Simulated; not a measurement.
**A computed series for Ti: pressure series**

Base system: Ti in the hcp (Mg type) structure (space group P6_3/mmc, No. 194; a = 2.9391 Å, c = 4.6501 Å).

Cell and atoms are relaxed at each pressure.

The values are results of Kohn–Sham DFT with the PBE functional, run with PAW and 420 eV plane waves, spin-orbit coupling left out, not measurements.

```tsv
P (GPa)	V (Å³/atom)
-2.00	17.718
-1.01	17.554
3.01	16.952
7.00	16.437
15.02	15.575
30.00	14.352
50.00	13.160
75.00	12.039
100.00	11.109
```

**Question.** Fit a third-order Birch–Murnaghan equation of state.

**Answer.** Least squares on P(V) = (3B₀/2)[(V₀/V)^(7/3) − (V₀/V)^(5/3)]·[1 + (3/4)(B₀′ − 4)((V₀/V)^(2/3) − 1)] gives V₀ = 17.37 Å³/atom, B₀ = 120 GPa and B₀′ = 3.1. These parameters describe the whole range on average and are no precise zero-pressure values: the rows near zero pressure are softer than the fit. The cell also changes shape at the top of the range, where from 75 to 100 GPa a shrinks from 2.57 to 2.45 Å while c grows from 4.21 to 4.27 Å.

Each relaxation kept the symmetry of its starting cell; stability was not tested. Real Ti leaves hcp for the ω phase within this pressure range, so the high-pressure rows are for a hypothetical hcp cell. No spin polarisation for Ti.
